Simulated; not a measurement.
# La, response to strain

Take La (space group P6_3/mmc, No. 194; a = 3.7695 Å, c = 12.1136 Å; relaxed with 0.1 eV smearing) as the base. Axes: x lies along a and z along c of the hexagonal cell.

Strains are applied to the cell and any free atomic positions relax; under biaxial strain the out-of-plane vector relaxes too; under stress the whole cell relaxes.

The values are results of Kohn–Sham DFT with the PBE functional, run with PAW and 420 eV plane waves, without spin-orbit coupling, not measurements.

Notes on the quantities. pressure: mean of the normal stresses, compression positive.

| case | pressure | space group | volume per atom |
|---|---|---|---|
| base | 0.0 GPa | P6_3/mmc (No. 194) | 37.27 Å³ |
| biaxial strain −2.46 %, plane normal [001], relaxed out of plane | ? | P6_3/mmc (No. 194) | ? |
| biaxial strain +0.46 %, plane normal [001], relaxed out of plane | -0.2 GPa | P6_3/mmc (No. 194) | 37.54 Å³ |
| biaxial strain +2.05 %, plane normal [001], relaxed out of plane | -0.8 GPa | P6_3/mmc (No. 194) | 38.51 Å³ |
| isotropic strain +1.24 % | -0.9 GPa | P6_3/mmc (No. 194) | 38.67 Å³ |
| uniaxial strain ε_xx = +0.31 % | -0.1 GPa | Cmcm (No. 63) | 37.38 Å³ |
| uniaxial strain ε_yy = +0.52 % | -0.1 GPa | Cmcm (No. 63) | 37.46 Å³ |
| uniaxial strain ε_yy = +0.95 % | -0.2 GPa | Cmcm (No. 63) | 37.62 Å³ |
| uniaxial stress, 8 GPa compression along z | – | P6_3/mmc (No. 194) | 34.56 Å³ |
| tensor shear ε_yz = +0.59 % | 0.0 GPa | C2/m (No. 12) | 37.26 Å³ |

Q: Some entries are withheld; estimate them.

A: 
- biaxial strain −2.46 %, plane normal [001], relaxed out of plane, pressure: 1.1 GPa
- biaxial strain −2.46 %, plane normal [001], relaxed out of plane, volume per atom: 35.79 Å³

Beyond what the load breaks, stability against distortions was not tested.
